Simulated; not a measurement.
Take MoSi₂ (space group I4/mmm, No. 139; a = 3.190 Å, c = 7.821 Å) as the base.

The other end (x = 1) is MoPb2 (space group I4/mmm, No. 139; a hypothetical phase, not in the database extracts checked): 21.52 Å³/atom, gap zero; this end may not be an ambient phase.

All numbers come from PBEsol/PAW, no spin-orbit coupling.

For the base:

| Quantity | Result |
|---|---|
| Volume per atom | 13.27 Å³ |

The change: Pb replaces 25.0 % of the Si, ordered in a cell of 6 atoms (starting symmetry Amm2) and fully relaxed.

Tabulated Pauling electronegativity and covalent radius: Si 1.90, 1.11 Å; Pb 2.33, 1.46 Å.

Starting cell:

```
CELL_PARAMETERS angstrom
     -3.34777     3.34777     0.00000
     -3.34777    -3.34777     0.00000
      1.67388    -1.67388     4.10340
ATOMIC_POSITIONS crystal
  Mo 0.00000 0.00000 0.00000
  Mo 0.50000 0.50000 0.00000
  Si 0.33509 0.00000 0.67017
  Si 0.83509 0.50000 0.67017
  Si 0.66491 0.00000 0.32983
  Pb 0.16491 0.50000 0.32983
```

Q: What does the calculation give for the mixing energy after the change?

A: The mixing energy comes out as +0.24 eV/atom (to 0.01 eV only: unlike meshes or grids) (against an end that may be hypothetical).

Q: How does this affect the volume per atom?

A: The volume per atom grows by 2.12 Å³, from 13.27 Å³ to 15.39 Å³.

These are small ordered cells, not random alloys; other orderings at the same x differ. Spin-orbit coupling, missing from the scalar runs, can matter with Pb. Stability against distortions was not tested. The final runs are not spin-polarised. MoPb2 has a high density of states at the Fermi level and may be magnetic at this level.
